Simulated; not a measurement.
Here is the system:

```yaml
crystal:
  lattice:
    - [0.03116, 3.62302, 3.62302]
    - [3.62302, 0.03116, 3.62302]
    - [3.65418, 3.65418, 0.00000]
  atoms:
    - { symbol: Na, position: [0.24831, 0.24831, 0.25169] }
    - { symbol: Na, position: [0.75169, 0.75169, 0.74831] }
    - { symbol: Te, position: [0.00000, 0.00000, 0.00000] }
```

No spin polarisation.

All numbers come from Kohn–Sham DFT with the PBEsol functional, run with PAW and 420 eV plane waves, no spin-orbit coupling. Γ-centred 8×8×8 mesh, Fermi–Dirac width 0.05 eV.

Q: Predict the stress, gap character and band gap.

A: Stress (xx, yy, zz, yz, xz, xy; compression positive): (0.01, 0.01, 0.01, 0.00, 0.00, -0.21) GPa
Gap character: direct at Γ
Band gap: 1.99 eV

With Te present, leaving out spin-orbit coupling can change the band edges. The cells carry an imposed strain or load. Stability against distortions was not tested. The cell was made from Na₂Te in the anti-fluorite structure (space group Fm-3m, No. 225) by this change: tensor shear ε_xy = +0.86 %.
